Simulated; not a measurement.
**SiS2 (Ibam, No. 72)**

These are PBE-D4 (PAW) values and carry that method's errors.

Numerical settings: plane-wave cutoff 520 eV, 8×8×8 k mesh, Fermi–Dirac smearing 0.01 eV, scalar-relativistic PAW data made under PBE.

Cell (relaxed at this level):

```cif
data_S8Si4
_chemical_formula_sum 'Si4 S8'
_space_group_name_H-M_alt 'Ibam'
_space_group_IT_number 72
_space_group_name_Hall '-I 2 2c'
_cell_length_a 5.38624
_cell_length_b 9.54806
_cell_length_c 5.52380
_cell_angle_alpha 90.000
_cell_angle_beta 90.000
_cell_angle_gamma 90.000
loop_
_space_group_symop_operation_xyz
  'x, y, z'
  '-x, -y, -z'
  '-x, -y, z'
  'x, y, -z'
  'x, -y, -z+1/2'
  '-x, y, z+1/2'
  '-x, y, -z+1/2'
  'x, -y, z+1/2'
  'x+1/2, y+1/2, z+1/2'
  '-x+1/2, -y+1/2, -z+1/2'
  '-x+1/2, -y+1/2, z+1/2'
  'x+1/2, y+1/2, -z+1/2'
  'x+1/2, -y+1/2, -z'
  '-x+1/2, y+1/2, z'
  '-x+1/2, y+1/2, -z'
  'x+1/2, -y+1/2, z'
loop_
_atom_site_label
_atom_site_type_symbol
_atom_site_symmetry_multiplicity
_atom_site_Wyckoff_symbol
_atom_site_fract_x
_atom_site_fract_y
_atom_site_fract_z
_atom_site_occupancy
Si1 Si 4 a 0.00000 0.00000 0.25000 1
S1 S 8 j 0.28215 0.38050 0.00000 1
```
(The calculation used a cell of 6 atoms; values per cell refer to that cell.)

For SiS2 (Ibam, No. 72), the bulk modulus is 12.9 GPa. The band gap comes out as 2.59 eV (indirect). The smallest direct gap on the k points sampled comes out as 2.98 eV and the direct gap at Γ is 4.00 eV. The pressure derivative B′ of the bulk modulus is 8.4.

Note: the bulk modulus comes from volumes at which shape and atoms were relaxed.

The computed numbers hold no vibrational or temperature effects.

It cost around 16 core-minutes (rough) of CPU time.
